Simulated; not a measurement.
This concerns the energy of configuration A over configuration B. The value is E(A) − E(B).

Cell A: a slab of WC (P-6m2) cut along (0001), 37 atoms, hexagonal cell of 8.77 Å (66.5 Å²), symmetry P3m1 within 0.02 Å, 5.2 Å thick under 16 Å of vacuum, in-plane vectors held at the crystal's; planes from bottom to top: W9 | C9 | W9 | C9 | Co, its two faces unlike (dipole correction applied); added, foreign or displaced atoms, above the top plane: Co bound to 3 C at 1.90 Å; spin state with PBE: no moments, k-point mesh 3×3×1.
```
CELL_PARAMETERS angstrom
      8.76574     0.00000     0.00000
     -4.38287     7.59136     0.00000
      0.00000     0.00000    21.38687
ATOMIC_POSITIONS crystal
  W  0.99856 0.99855 0.37893
  C  0.11132 0.22232 0.43841
  W  0.00197 0.00208 0.51324
  C  0.12820 0.23077 0.56738
  W  0.99856 0.33334 0.37893
  C  0.11099 0.55568 0.44094
  W  0.00197 0.33322 0.51324
  C  0.11265 0.55402 0.56469
  W  0.00000 0.66667 0.37950
  C  0.11099 0.88865 0.44094
  W  0.00000 0.66667 0.51280
  C  0.11265 0.89197 0.56469
  W  0.33332 0.99855 0.37893
  C  0.44434 0.22232 0.43841
  W  0.33344 0.00208 0.51324
  C  0.43590 0.23077 0.56738
  W  0.33333 0.33333 0.37478
  C  0.44434 0.55535 0.43841
  W  0.33333 0.33333 0.50396
  C  0.43590 0.53847 0.56738
  W  0.33332 0.66811 0.37893
  C  0.44435 0.88884 0.44101
  W  0.33344 0.66470 0.51324
  C  0.44207 0.88770 0.56447
  W  0.66667 0.00000 0.37972
  C  0.77782 0.22232 0.44101
  W  0.66667 0.00000 0.51396
  C  0.77897 0.22460 0.56447
  W  0.66812 0.33334 0.37893
  C  0.77802 0.55568 0.44094
  W  0.66459 0.33322 0.51324
  C  0.77470 0.55402 0.56469
  W  0.66812 0.66811 0.37893
  C  0.77782 0.88884 0.44101
  W  0.66459 0.66470 0.51324
  C  0.77897 0.88770 0.56447
  Co 0.33333 0.33333 0.61831
```

Cell B: a slab of WC (P-6m2) cut along (0001), 37 atoms, hexagonal cell of 8.77 Å (66.5 Å²), symmetry P3m1 within 0.02 Å, 4.9 Å thick under 17 Å of vacuum, in-plane vectors held at the crystal's; planes from bottom to top: W9 | C9 | W9 | C9 | Co, its two faces unlike (dipole correction applied); added, foreign or displaced atoms, above the top plane: Co bound to 3 C at 1.84 Å; spin state with PBE: no moments, k-point mesh 3×3×1.
```yaml
crystal:
  lattice:
    - [8.76574, 0.00000, 0.00000]
    - [-4.38287, 7.59136, 0.00000]
    - [0.00000, 0.00000, 21.38687]
  atoms:
    - { symbol: W, position: [0.00030, 0.99970, 0.37893] }
    - { symbol: C, position: [0.11046, 0.22190, 0.43976] }
    - { symbol: W, position: [0.00027, 0.99973, 0.51326] }
    - { symbol: C, position: [0.11057, 0.22195, 0.56433] }
    - { symbol: W, position: [0.00030, 0.33393, 0.37893] }
    - { symbol: C, position: [0.11207, 0.55748, 0.44059] }
    - { symbol: W, position: [0.00027, 0.33387, 0.51326] }
    - { symbol: C, position: [0.11051, 0.55435, 0.56500] }
    - { symbol: W, position: [0.00004, 0.66669, 0.37922] }
    - { symbol: C, position: [0.11207, 0.88793, 0.44059] }
    - { symbol: W, position: [0.00000, 0.66666, 0.51340] }
    - { symbol: C, position: [0.11051, 0.88949, 0.56500] }
    - { symbol: W, position: [0.33331, 0.99996, 0.37922] }
    - { symbol: C, position: [0.44435, 0.22204, 0.44085] }
    - { symbol: W, position: [0.33334, 0.00000, 0.51340] }
    - { symbol: C, position: [0.44672, 0.22677, 0.56819] }
    - { symbol: W, position: [0.33356, 0.33345, 0.37879] }
    - { symbol: C, position: [0.44435, 0.55565, 0.44085] }
    - { symbol: W, position: [0.33008, 0.33170, 0.51136] }
    - { symbol: C, position: [0.44672, 0.55328, 0.56819] }
    - { symbol: W, position: [0.33331, 0.66669, 0.37922] }
    - { symbol: C, position: [0.44252, 0.88793, 0.44059] }
    - { symbol: W, position: [0.33334, 0.66666, 0.51340] }
    - { symbol: C, position: [0.44565, 0.88949, 0.56500] }
    - { symbol: W, position: [0.66607, 0.99970, 0.37893] }
    - { symbol: C, position: [0.77810, 0.22190, 0.43976] }
    - { symbol: W, position: [0.66613, 0.99973, 0.51326] }
    - { symbol: C, position: [0.77805, 0.22195, 0.56433] }
    - { symbol: W, position: [0.66655, 0.33345, 0.37879] }
    - { symbol: C, position: [0.77796, 0.55565, 0.44085] }
    - { symbol: W, position: [0.66830, 0.33170, 0.51136] }
    - { symbol: C, position: [0.77323, 0.55328, 0.56819] }
    - { symbol: W, position: [0.66655, 0.66644, 0.37879] }
    - { symbol: C, position: [0.77810, 0.88954, 0.43976] }
    - { symbol: W, position: [0.66830, 0.66992, 0.51136] }
    - { symbol: C, position: [0.77805, 0.88943, 0.56433] }
    - { symbol: Co, position: [0.55556, 0.44444, 0.60569] }
```

Computed with an electronic-structure code (plane waves, PAW), the program's default PAW set, cutoff 420 eV. The structures are at rest with PBE, within the held lattices. Neutral cells; Fermi-Dirac smearing of at most 0.05 eV in the solids, energies taken to zero width. Larger cells are relaxed from a start prepared with the learned potential CHGNet, on a coarser mesh till forces fall under 0.03 eV/Å, which some starts already meet. A dispersion term (D3(BJ), or D4 for r2SCAN) was computed beside these levels and is taken off wherever the name lacks it. Space groups of crystals are read within 0.01 Å. Nuclei at rest; no vibrational terms. No structure search was made; lower ones may exist. The runs are scalar-relativistic, without spin-orbit coupling. No correction for cell size. Cell A has symmetry P3m1 within 0.02 Å and got no random move, so less symmetric positions, which may lie lower, weren't tried. Cell B has symmetry P3m1 within 0.02 Å and got no random move, so less symmetric positions, which may lie lower, weren't tried.

Problem. Predict the value from PBE.

Solution. 0.94 eV for A less B, so B lies lower.

The program is a first-principles code.
